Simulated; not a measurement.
Consider ZnSiP$_{2}$ in the chalcopyrite structure (space group I-42d, No. 122).

```xyz
8
Lattice="-2.6532 2.6532 5.1899 2.6532 -2.6532 5.1899 2.6532 2.6532 -5.1899" Properties=species:S:1:pos:R:3 pbc="T T T"
Zn     0.0000     0.0000     0.0000
Zn     0.0000     2.6532     2.5949
Si     0.0000     0.0000     5.1899
Si     2.6532     0.0000     2.5949
P      1.2580     1.3266     6.4874
P      1.3266    -1.2580     3.8924
P      1.3952     1.3266     1.2975
P      1.3266     3.9112    -1.2975
```

Cartesian axes are those of the cell as printed.

All numbers come from DFT with LDA, PAW potentials and a 420 eV plane-wave cutoff, no spin-orbit coupling.

Modification: uniaxial strain ε_xx = −1.50 %, all other strain components held at zero; the atoms relax in the strained cell.

Problem. Predict the stress tensor and what it implies for the stiffness.

Solution. Stress of the strained cell less that of the base (GPa, compression positive):
```
   2.32    0.00    0.00
   0.00    1.09    0.00
   0.00    0.00    1.15
```

Then −Δσ_ii/ε with ε = -0.0150 gives secant stiffness values (nonlinear terms included at this strain): C11 ≈ 155 GPa, C12 ≈ 73 GPa and C13 ≈ 77 GPa.

Stability against distortions was not tested.
